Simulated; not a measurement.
A 97-atom cell of Na interstitial in alpha cristobalite, charge +1, off equilibrium (a step of a relaxation). Calculation: PBE, PAW (plane waves to 420 eV). 2×2×2 shifted k-points, no spin polarisation. The relaxation began from host sites, with small random moves. Other starts of this defect can end lower.

```
97
Lattice="10.166 0.000 0.000 0.000 10.166 0.000 0.000 0.000 14.198" Properties=species:S:1:pos:R:3 pbc="T T T"
Si     1.010     4.064     1.812
Si     1.493     1.488     0.006
Si     3.570     3.534     3.533
Si     4.038     1.046     5.316
O      0.494     1.247     5.915
O      1.230     0.482     1.243
O      1.315     3.010     0.532
O      2.098     3.816     2.998
O      3.037     1.335     6.508
O      3.803     2.107     4.062
O      3.827     4.567     4.754
O      4.600     3.862     2.311
Si     0.995     4.034     8.902
Si     1.518     1.440     7.090
Si     3.598     3.591    10.649
Si     4.027     1.048    12.425
O      0.476     1.235    12.959
O      1.229     0.475     8.344
O      1.268     2.981     7.643
O      2.058     3.764    10.107
O      3.010     1.318    13.655
O      3.762     2.060    11.191
O      3.858     4.607    11.877
O      4.607     3.866     9.410
Si     1.055     9.123     1.772
Si     1.498     6.569     0.000
Si     3.591     8.666     3.543
Si     4.034     6.162     5.375
O      0.520     6.272     5.879
O      1.234     5.556     1.239
O      1.320     8.104     0.544
O      2.069     8.858     3.008
O      3.017     6.459     6.556
O      3.762     7.147     4.093
O      3.857     9.681     4.786
O      4.612     8.934     2.308
Si     1.044     9.127     8.872
Si     1.546     6.591     7.072
Si     3.581     8.669    10.645
Si     4.029     6.124    12.425
O      0.475     6.301    12.964
O      1.195     5.604     8.311
O      1.324     8.101     7.633
O      2.063     8.846    10.118
O      3.019     6.391    13.655
O      3.772     7.145    11.179
O      3.849     9.688    11.889
O      4.606     8.937     9.419
Si     6.132     4.044     1.778
Si     6.575     1.497     0.008
Si     8.614     3.576     3.554
Si     9.123     1.078     5.273
O      5.567     1.224     5.860
O      6.314     0.471     1.243
O      6.408     3.017     0.538
O      7.140     3.768     3.010
O      8.102     1.321     6.554
O      8.863     2.072     4.028
O      8.931     4.665     4.801
O      9.694     3.874     2.370
Si     6.131     4.028     8.869
Si     6.575     1.497     7.107
Si     8.670     3.586    10.656
Si     9.125     1.054    12.424
O      5.564     1.224    12.953
O      6.315     0.478     8.330
O      6.400     3.025     7.632
O      7.141     3.767    10.115
O      8.094     1.312    13.655
O      8.850     2.060    11.193
O      8.944     4.601    11.880
O      9.686     3.859     9.419
Si     6.137     9.122     1.769
Si     6.577     6.574     0.009
Si     8.675     8.680     3.546
Si     9.130     6.147     5.381
O      5.557     6.316     5.856
O      6.303     5.556     1.230
O      6.392     8.100     0.543
O      7.143     8.857     3.015
O      8.104     6.406     6.557
O      8.849     7.142     4.092
O      8.944     9.684     4.782
O      9.682     8.943     2.313
Si     6.127     9.122     8.866
Si     6.572     6.584     7.097
Si     8.672     8.664    10.651
Si     9.110     6.130    12.423
O      5.556     6.317    12.959
O      6.305     5.552     8.340
O      6.403     8.102     7.629
O      7.140     8.851    10.111
O      8.109     6.397    13.662
O      8.842     7.147    11.189
O      8.936     9.682    11.883
O      9.692     8.932     9.408
Na     1.163     3.936     5.370
```

Question: Which atoms (counted from 1) feel the largest forces, and how much energy is released by the end of this relaxation?

Answer: 
```tsv
atom	Fx	Fy	Fz	size (eV/Å)
Si3	2.21	2.98	-1.64	4.06
O10	0.04	-3.47	1.60	3.82
Si38	-1.89	1.33	2.77	3.61
Si28	0.69	-1.39	-3.00	3.38
O5	-2.00	0.03	-2.56	3.25
Si1	1.14	-0.95	-2.73	3.11
```
Relaxation lowers the energy by 1.49 eV.
